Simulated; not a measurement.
Surface energy of the (110) surface of TaP in its 1x1 cell (cut with top plane P + Ta, bottom plane P + Ta), outermost plane spacing 1.18 Å in the ideal cut, worked from total energies, which count from the potentials' own zero.

Calculation: RPBE, at the PBE geometry (plane waves to 420 eV, PAW).

Model: 20-atom slab, P10Ta10, 10.6 Å thick at the start, 9x7x1 mesh, Fermi-Dirac 0.1 eV, dipole correction, single point; on the structure that PBE left under its start's symmetry; no spin, no spin-orbit, no U.

```csv
quantity,value
"slab, P10Ta10",-107048.5710 eV
"bulk cell, P2Ta2, on the slab's in-plane mesh",-21411.1471 eV
area of one face,26.916 Å²
```

What surface energy follows, as the mean over the slab's two faces?

the slab holds N = 5 bulk cells, so E(slab) − N·E(bulk) = 7.165 eV. Divided by 2A = 53.83 Å² this is 133.1 meV/Å², and with 1 eV/Å² = 16.02 J/m², γ = 2.13 J/m².
